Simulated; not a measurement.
We consider TiS2 (P-3m1, No. 164, 3 atoms in the cell; start mp-558110), described by r²SCAN0 (PAW).

Settings: plane-wave cutoff 520 eV, 9×9×6 k mesh (along the axes of the cell as run), Fermi–Dirac smearing 0.01 eV, no spin polarisation, scalar-relativistic PAW data made under PBE.

Cell (relaxed with PBEsol):

Space group P-3m1 (No. 164); a = b = 3.351 Å, c = 5.603 Å, α = β = 90.00°, γ = 120.00°

```tsv
atom	site	symmetry	x	y	z
Ti	1a	-3m.	0.0000	0.0000	0.0000
S	2d	3m.	0.3333	0.6667	0.2543
```

Task: Give the computed band gap.

Result: 
band gap: 1.18 eV (on the SCF k mesh)

Note: cell and atoms aren't relaxed at this level (largest force component 0.35 eV/Å, pressure 2.9 GPa); the cell has widely spaced layers and the level no dispersion term, so their spacing and the moduli can rest on weak binding.

A start named mp-… is a Materials Project structure, which need not be a measured phase.
